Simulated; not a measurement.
Take ZrSi2 (space group Cmcm, No. 63; a = 3.7044 Å, b = 14.7922 Å, c = 3.6789 Å) as the base.

The other end (x = 1) is TiSi2 (space group Cmcm, No. 63): 14.35 Å³/atom, gap zero.

Computed with plane-wave PAW DFT at the PBE level (unnamed code 420 eV), no SOC.

Base values:

The shortest interatomic distance comes out as 2.420 Å.

One thing is altered: Ti replaces 75.0 % of the Zr, ordered in a cell of 12 atoms (starting symmetry Amm2) and fully relaxed.

Tabulated Pauling electronegativity and covalent radius: Zr 1.33, 1.75 Å; Ti 1.54, 1.60 Å.

Starting cell:

```
CELL_PARAMETERS angstrom
     -3.56408     0.00000     0.00000
      0.00000     0.00000    -7.07907
      1.78204    -7.11583     0.00000
ATOMIC_POSITIONS crystal
  Si 0.94684 0.62500 0.89368
  Si 0.94684 0.12500 0.89368
  Si 0.05316 0.87500 0.10632
  Si 0.05316 0.37500 0.10632
  Si 0.24979 0.62500 0.49957
  Si 0.24979 0.12500 0.49957
  Si 0.75021 0.87500 0.50043
  Si 0.75021 0.37500 0.50043
  Ti 0.60537 0.62500 0.21074
  Zr 0.60537 0.12500 0.21074
  Ti 0.39463 0.87500 0.78926
  Ti 0.39463 0.37500 0.78926
```

Problem. What does the calculation give for the mixing energy after the change?

Solution. The mixing energy is +0.01 eV/atom (to 0.01 eV only: unlike meshes or grids).

Problem. Predict the new shortest interatomic distance.

Solution. The shortest interatomic distance falls by 0.035 Å, from 2.420 Å to 2.385 Å.

Each cell is one ordered arrangement of few atoms, which overstates ordering effects compared with a random alloy. No phonon test of stability was made. The final runs are not spin-polarised.
